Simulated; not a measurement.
Functionals compared on Cl on the 1x1 (100) surface of rock-salt TiC (cut with top plane C + Ti), one in a 2x2 cell, started at the site 'bridge C-Ti (span 2.2 Å)', in the program (plane waves, PAW). The structure was relaxed with PBE; the other rows are single points on it, each with its references at the same level. Cutoff 420 eV (500 eV for r2SCAN).

Model: 33-atom slab, 6.6 Å thick at the start under the adsorbate (thin: gaps and levels are the slab's own), 5x5x1 mesh, Fermi-Dirac 0.1 eV, dipole correction, 16 atoms held, the rest relaxed; start symmetry kept, larger cells not searched; no spin, no spin-orbit, no U, no dispersion correction. At the end it is bonded to Ti. In PBE it is, or lies within 0.03 eV of, the lowest of the starts that converged. These notes are the PBE run's. Adsorption energies are against ½ Cl2(g). A negative adsorption energy means that the adsorbate is more stable on the surface than in its reference.

```
functional  adsorption energy (eV)  work function of the top face (eV)  change of the work function (eV)           rough cost of the single point
----------  ----------------------  ----------------------------------  --------------------------------  ---------------------------------------
PBE                          -0.90                                6.38                              1.93                                        –
RPBE                         -0.81                                6.29                              2.00  about 2.5 core-minutes (a rough figure)
r2SCAN                       -1.14                                6.58                              2.07    about 5 core-minutes (a rough figure)
```

The program is a code for electronic structure.
